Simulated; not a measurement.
# A computed series for WS2: point defects

Base system: a 12-atom supercell of WS$_{2}$ in the 2H-MoS2 type structure (space group P6_3/mmc, No. 194; layered, stacked along the Cartesian z axis) at its relaxed geometry.

```xyz
12
Lattice="4.6722 -2.6975 0.0000 1.5574 2.6975 0.0000 0.0000 0.0000 11.7731" Properties=species:S:1:pos:R:3 pbc="T T T"
W      4.6722    -0.8992     2.9433
W      1.5574    -0.8992     2.9433
W      1.5574     0.8992     8.8298
W      4.6722     0.8992     8.8298
S      4.6722    -0.8992     7.2577
S      1.5574    -0.8992     7.2577
S      1.5574     0.8992     1.3711
S      4.6722     0.8992     1.3711
S      1.5574     0.8992     4.5154
S      4.6722     0.8992     4.5154
S      4.6722    -0.8992    10.4019
S      1.5574    -0.8992    10.4019
```

One neutral defect a cell, atoms relaxed at fixed cell.

Computed with PBEsol-D3(BJ) (PAW, no SOC).

```json
[
 {"case": "perfect supercell", "largest displacement of a host atom from its site in the perfect cell": "–", "pressure": "0.0 GPa"},
 {"case": "Re on a W site", "largest displacement of a host atom from its site in the perfect cell": "0.08 Å", "pressure": "…"},
 {"case": "Pb on a S site", "largest displacement of a host atom from its site in the perfect cell": "0.36 Å", "pressure": "3.9 GPa"},
 {"case": "W on a S site (antisite), symmetric start", "largest displacement of a host atom from its site in the perfect cell": "0.50 Å", "pressure": "-3.0 GPa"},
 {"case": "Se on a S site", "largest displacement of a host atom from its site in the perfect cell": "0.07 Å", "pressure": "1.4 GPa"},
 {"case": "W vacancy", "largest displacement of a host atom from its site in the perfect cell": "…", "pressure": "1.1 GPa"}
]
```

Problem. What belongs in the blanks?

Solution. 
- Re on a W site, pressure: -0.9 GPa
- W vacancy, largest displacement of a host atom from its site in the perfect cell: 0.72 Å

The cell is small, so the values are those of an ordered compound at a high defect concentration; dilute-limit values will differ. The mesh was chosen for an insulator and is coarse for the gapless case. Defects with a symmetric start kept the site's symmetry and may sit on a saddle; the others started slightly shaken. Starting moments died away, wholly or in part, for Re on a W site, Pb on a S site, W on a S site (antisite) and Se on a S site and more. For Se, which has as many valence electrons as S, this is expected; for the others, another magnetic solution may exist.
